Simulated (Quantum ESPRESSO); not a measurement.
Worked example: self-consistent single point of SrO (Cm, 2 atoms in the cell) in Quantum ESPRESSO.

Method of the run: PBE, GBRV 1.5 ultrasoft (PBE) pseudopotentials (plane waves; Quantum ESPRESSO).

The change in words: lattice scaled by 0.98. Reference geometry:
```
SrO
1.0
    0.00000     2.58379     2.58379
    2.58379     0.00000     2.58379
    2.58379     2.58379     0.00000
Sr O
1 1
Direct
  0.49868   0.49862   0.50509
  0.00132   0.00138   0.99491
```

Reference input (self-consistent single point, DFT, PBE, plane waves, GBRV 1.5 ultrasoft (PBE) pseudopotentials): ecutwfc = 40 Ry; ecutrho = 200 Ry; occupations = smearing; smearing = fermi-dirac; degauss = 0.000734986 Ry; potentials = {Sr: sr_pbe_v1.uspp.F.UPF, O: o_pbe_v1.2.uspp.F.UPF}; K_POINTS = automatic 8 8 8 0 0 0; conv_thr = 1e-08 Ry; mixing_beta = 0.7. This run's input differs from it in these lines:

```diff
@@ -31,5 +31,5 @@
 CELL_PARAMETERS {bohr}
-   0.00000000     4.88264601     4.88264601
-   4.88264601     0.00000000     4.88264601
-   4.88264601     4.88264601     0.00000000
+   0.00000000     4.78499253     4.78499253
+   4.78499253     0.00000000     4.78499253
+   4.78499253     4.78499253     0.00000000
```

Log, with long lists cut:

```
     Self-consistent Calculation

     iteration #  1     ecut=    40.00 Ry     beta= 0.70

     negative rho (up, down):  6.427E-02 0.000E+00

     total energy              =    -102.29829563 Ry
     estimated scf accuracy    <       0.77146613 Ry

     iteration #  2     ecut=    40.00 Ry     beta= 0.70

     negative rho (up, down):  6.488E-02 0.000E+00

     total energy              =    -102.21678248 Ry
     estimated scf accuracy    <       2.48615073 Ry

     iteration #  3     ecut=    40.00 Ry     beta= 0.70

     negative rho (up, down):  7.326E-02 0.000E+00

     total energy              =    -102.70508776 Ry
     estimated scf accuracy    <       0.02132305 Ry

   [... 6 blocks of this kind left out ...]

     iteration # 10     ecut=    40.00 Ry     beta= 0.70

     negative rho (up, down):  6.647E-02 0.000E+00

     total energy              =    -102.69599300 Ry
     estimated scf accuracy    <       0.00000002 Ry

     iteration # 11     ecut=    40.00 Ry     beta= 0.70

     negative rho (up, down):  6.647E-02 0.000E+00
     End of self-consistent calculation

     Number of k-points >= 100: set verbosity='high' to print the bands.

     the Fermi energy is     9.4477 ev

!    total energy              =    -102.69599300 Ry
     estimated scf accuracy    <          4.0E-09 Ry
     smearing contrib. (-TS)   =       0.00000000 Ry
     internal energy E=F+TS    =    -102.69599300 Ry

     convergence has been achieved in  11 iterations

     negative rho (up, down):  6.647E-02 0.000E+00

     Forces acting on atoms (cartesian axes, Ry/au):

     atom    1 type  1   force =    -0.00202155   -0.00205143    0.00146941
     atom    2 type  2   force =     0.00202155    0.00205143   -0.00146941

     Total force =     0.004573     Total SCF correction =     0.000002

     negative rho (up, down):  6.647E-02 0.000E+00
          total   stress  (Ry/bohr**3)                   (kbar)     P=       77.71
   0.00052873  -0.00000058   0.00000042           77.78       -0.09        0.06
  -0.00000058   0.00052882   0.00000042           -0.09       77.79        0.06
   0.00000042   0.00000042   0.00052717            0.06        0.06       77.55

   JOB DONE.
```

The run converged in 11 iterations. Against the reference run the free energy goes up by 28.4 meV/atom, the pressure goes from 1.45 to 7.77 GPa, the largest force goes from 0.061 to 0.083 eV/Å and the gap on the mesh goes from 3.336 to 3.304 eV.

The starting cell comes from a database of computed structures (which also holds hypothetical and non-ambient phases and stackings), without a prior relaxation at this level. Its atoms were displaced at random from the sites of space group no. 225. For this run, on top of that: lattice scaled by 0.98. With a pressure of about 8 GPa the cell is away from its equilibrium volume at this level.

Cost on one core of a shared machine: roughly 30 s.
